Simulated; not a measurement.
## Fe2As: pressure series

Base system: Fe2As (space group P4/nmm, No. 129; a = 3.5701 Å, c = 5.7653 Å; run as a ferromagnet, though real Fe2As is antiferromagnetic).

Cell and atoms are relaxed at each pressure.

Computed with PBEsol (plane waves to 420 eV, PAW, scalar-relativistic without spin-orbit coupling).

```
variant           c/a ratio  volume per atom  largest site moment
----------------  ---------  ---------------  -------------------
base                  1.615         12.25 Å³              2.15 μB
pressure 0.3 GPa      1.618         12.22 Å³              2.13 μB
pressure 0.7 GPa      1.621         12.18 Å³              2.11 μB
pressure 1.5 GPa      1.629         12.11 Å³              2.05 μB
pressure 3 GPa        1.642              [?]              1.95 μB
pressure 5 GPa        1.657         11.82 Å³              1.82 μB
pressure 7.5 GPa      1.667              [?]              1.73 μB
```

Problem. What belongs in the blanks?

Solution. 
- pressure 3 GPa, volume per atom: 11.98 Å³
- pressure 7.5 GPa, volume per atom: 11.67 Å³

The antiferromagnetic order of the real material was not run, so these volumes, c/a ratios and moments belong to the ferromagnetic state. Load acts through the strain it causes; cell and atoms are relaxed under it. Stability against distortions was not tested. No other phases were tried under pressure.

The program is a first-principles code.
